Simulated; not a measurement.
# What biaxial strain +1.53 %, plane normal [110] does to HfC

The parent structure is HfC in the rock salt structure (space group Fm-3m, No. 225; a = 4.6514 Å; relaxed with 0.1 eV smearing). Axes: x, y, z lie along the cube axes.

Modification: tensile biaxial strain of 1.53 % in the plane normal to [110], as in epitaxy on a mismatched substrate; the out-of-plane cell vector and the atoms relax.

Level of theory: DFT with PBE, PAW potentials and a 420 eV plane-wave cutoff, without spin-orbit coupling. Γ-centred 21×21×21 mesh, Fermi–Dirac width 0.1 eV.

- Volume per atom: 12.87 Å³ (base 12.58 Å³)
- Space group: Immm (No. 71) (base Fm-3m (No. 225))
- Shortest interatomic distance: 233.5 pm (base 232.6 pm)
- Energy relative to the base (free energy F): +9.4 meV/atom
- Pressure: -5.1 GPa (base 0.0 GPa)
- Band gap: zero (base zero)
- Out-of-plane strain: -0.73 %
- Ratio −ε⊥/ε∥: 0.47
- Mean in-plane stress (compression positive): -7.7 GPa

Cost of the whole job for the changed cell (relaxation, final SCF and bands): about 4 core-minutes (a rough figure).

A biaxial case was relaxed in a doubled cell and then solved in the primitive one. Relaxations keep the symmetry of their start, so a distortion to a lower symmetry or another phase is not found.
